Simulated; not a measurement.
# Ce, response to strain

Base system: Ce in the fcc (Cu type) structure (space group Fm-3m, No. 225; a = 4.751 Å; relaxed with 0.1 eV smearing). Axes: x, y, z lie along the cube axes.

Strains are applied to the cell and any free atomic positions relax; under biaxial strain the out-of-plane vector relaxes too.

Method: PBE, PAW, cutoff 420 eV, no SOC, earlier PAW set.

Notes on the quantities. pressure: mean of the normal stresses, compression positive; energy relative to the base: free energy F.

```tsv
change	space group	pressure	volume per atom	energy relative to the base
base	Fm-3m (No. 225)	0.0 GPa	26.81 Å³	0 meV/atom
biaxial strain +2.05 %, plane normal [001], relaxed out of plane	I4/mmm (No. 139)	-0.9 GPa	27.52 Å³	[?]
biaxial strain −3.67 %, plane normal [111], relaxed out of plane	R-3m (No. 166)	2.9 GPa	25.03 Å³	+25 meV/atom
biaxial strain −1.62 %, plane normal [111], relaxed out of plane	R-3m (No. 166)	1.2 GPa	25.98 Å³	+4.7 meV/atom
isotropic strain −4.66 %	Fm-3m (No. 225)	7.0 GPa	23.23 Å³	+68 meV/atom
isotropic strain −0.61 %	Fm-3m (No. 225)	0.7 GPa	26.32 Å³	+1.0 meV/atom
isotropic strain +0.86 %	Fm-3m (No. 225)	-0.9 GPa	27.50 Å³	+1.9 meV/atom
uniaxial strain ε_yy = +1.17 %	I4/mmm (No. 139)	-0.4 GPa	27.12 Å³	[?]
uniaxial strain ε_yy = +5.59 %	I4/mmm (No. 139)	-1.7 GPa	28.30 Å³	+13 meV/atom
tensor shear ε_yz = +3.89 %	Immm (No. 71)	0.3 GPa	26.77 Å³	+24 meV/atom
```

### Question
Some entries are withheld; estimate them.

### Answer

- biaxial strain +2.05 %, plane normal [001], relaxed out of plane, energy relative to the base: +4.5 meV/atom
- uniaxial strain ε_yy = +1.17 %, energy relative to the base: +0.6 meV/atom

Open 4f shells without U are poorly described, and the f state was not checked. Stability against distortions was not tested. Seeded moments were not kept for the base. The final runs are not spin-polarised.
